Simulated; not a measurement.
A stack in vacuum: Ni-slab (√7×√7) on WS2 (2×2), with the two lattices twisted by 19.1°, started at a lateral shift of (2/3,1/3) (WS2 trigonal-prismatic (1H); layers strained to one cell; started ferromagnetic); the local minimum reached from a spacing of 2.9 Å, and another start can end elsewhere.

The numbers are results of PBE+D3(BJ) (plane waves to 420 eV, PAW), not measurements. No spin–orbit coupling; with elements this heavy it can move edges by tenths of an eV. Its k-point mesh 6×6×1, Fermi–Dirac width 0.05 eV. A dipole correction is on.

Problem. Predict its spacing, binding and band alignment.

Solution. 
- gap between facing atomic planes = 2.02 Å
- step of the vacuum level across the stack (top less bottom) = +0.54 eV
- in-plane strain of Ni-slab against the same thin slab relaxed alone = -1.9 %
- interaction energy of the frozen layers = -103.2 meV/Å²
- interaction energy without the D3 term at this geometry = -22.6 meV/Å²
- work functions of the lower and upper faces = 4.65 and 5.19 eV
- estimate of the barrier from a rigid shift of the sheet's edges = withheld, since binding this strong or this close can mix the sheet's bands with the metal's
- work function of the free Ni-slab face = 5.20 eV
- electron barrier by the Schottky–Mott rule, from the layers frozen as in the stack = 1.43 eV
